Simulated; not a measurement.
The complex Sc on the B site + N vacancy in zinc-blende BN (the B site; N 1.57 Å away) and its isolated parts, with the Fermi level 2.20 eV above the valence-band maximum, each in its stable bound charge state.

The numbers are results of PBE, PAW (plane waves to 420 eV), not measurements. Set-up: 64-site cell; 2×2×2 shifted k-points; host gap 4.46 eV; charged states image-corrected; corrections reach 1.6 eV, so highly charged states may be off by several tenths; flagged in the runs: for some of the defects a doubtful potential alignment, a strain field that reaches the edge of the cell.

```csv
defect,charge,"E_f, elements as references (eV)"
Sc on the B site,0,6.06
N vacancy (broken-bond start),+1,6.01
Sc on the B site + N vacancy,+1,8.53
```

Binding energy, the parts less the complex: 6.06 + 6.01 − (8.53) = 3.54 eV, bound.
